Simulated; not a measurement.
**H on the (100) surface of silicon (p(2x2) alternately buckled dimers; a constructed slab, bottom: dihydride, held), one in a cell of 60 Å², started at the site 'bridge Si-Si (span 2.2 Å)'**

Method: r2SCAN, at the PBE geometry and the start's symmetry (plane waves to 500 eV, PAW).

Model: 41-atom slab, 10.6 Å thick at the start with caps and adatoms under the adsorbate (thin: gaps and levels are the slab's own), 3x3x1 mesh, Fermi-Dirac 0.01 eV, dipole correction, single point; on the structure that PBE left under its start's symmetry; spin-polarised, ending with about 1.0 μB a cell; orders that need a larger cell were not tried, no spin-orbit, no U, no dispersion correction. The program's check for a lower electronic state was not made. At the end it is bonded to Si. In PBE it is, or lies within 0.03 eV of, the lowest of the starts that converged; the order may differ at this level.

```yaml
adsorption energy against ½ H2(g) at the same level: -0.91 eV
change_of_the_step_from_the_bottom_to_the_top_vacuum_level_against_the_clean_slab: -0.17 eV
height of the binding atom over the mean of the host atoms within 0.3 Å of the top one: 1.307 Å
magnetic_moment_of_the_cell: 1.00 μB
nearest_host_atoms_of_the_binding_atom: Si at 1.50 Å, Si at 3.26 Å, Si at 3.26 Å
caution: the clean host was not checked against rearrangement in a larger or rattled cell
note: in the relaxation the adsorbate left its starting site by 1.5 Å
cost: about 24 core-minutes (a rough figure)
```

A negative adsorption energy means that the adsorbate is more stable on the surface than in its reference.
